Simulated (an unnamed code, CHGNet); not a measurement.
## Equilibrium volume per atom of SiO₂ (C2/c, No. 15) at several levels of theory

No measured value is used here.

Problem. Put these levels in order of the equilibrium volume per atom that they reach when SiO₂ is relaxed from the coesite structure (C2/c, No. 15), whether or not it stays coesite, smallest first: CHGNet-r²SCAN (CHGNet), PBE (unnamed code), PBE-D3(BJ) (unnamed code).

Solution. PBE-D3(BJ) (11.59 Å³/atom), PBE (11.90 Å³/atom), CHGNet-r²SCAN (15.80 Å³/atom)

PBE-D3(BJ), CHGNet-r²SCAN, PBE: the relaxation could not lower the start's symmetry, so the cell can be a saddle point above a distorted one. CHGNet-r²SCAN: the cell moved over 20 % in volume from its start and changed shape strongly (c grew to 12.0 Å, against 7.2 Å with PBE). It left coesite for a much more open structure of the same space group, so its volume is not that of coesite. The two PBE-based levels kept coesite. The unnamed code's density-functional and Hartree–Fock values are scalar-relativistic unless marked +SOC, with PAW data made under PBE.

Machine-learned potentials (CHGNet-r²SCAN) are trained on DFT data, which may include these solids.
